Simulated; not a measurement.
The reference is MoTe2 in the 2H-MoS2 type structure (space group P6_3/mmc, No. 194; a = 3.542 Å, c = 14.182 Å; layered, stacked along the Cartesian z axis). Axes: x lies along a and z along c of the hexagonal cell.

All numbers come from an electronic-structure code, r2SCAN+rVV10, PAW, cutoff 500 eV, scalar-relativistic without spin-orbit coupling, earlier PAW set.

Before the change:

```
Property                                       Value
-----------------------------  ---------------------
Band gap                                     0.87 eV
Smallest direct gap                          1.09 eV
Shortest interatomic distance                2.721 Å
Valence-band top at Γ          0.00, -0.50, -0.98 eV
```

The change: the symmetric strain tensor [-0.0135 -0.0092 -0.0011; -0.0092 -0.0007 0.0032; -0.0011 0.0032 0.0017], atoms relaxed at fixed cell.

Predict the new band gap, shortest interatomic distance and valence-band top at Γ.

The band gap goes up by 0.05 eV to 0.92 eV; the shortest interatomic distance decreases by 0.0144 Å, from 2.721 Å to 2.706 Å; the valence-band top at Γ (three highest levels, from the VBM) goes from 0.00, -0.50, -0.98 eV to 0.00, -0.53, -0.96 eV.

The strained cell's conduction-band edge was read at a point of the 11×11×3 k-mesh, the reference's on a line between K and Γ. The strained gap is thus an upper bound, and part of its small rise may come from sampling. Spin-orbit coupling, missing from the scalar runs, can matter with Te. Stability against distortions was not tested.
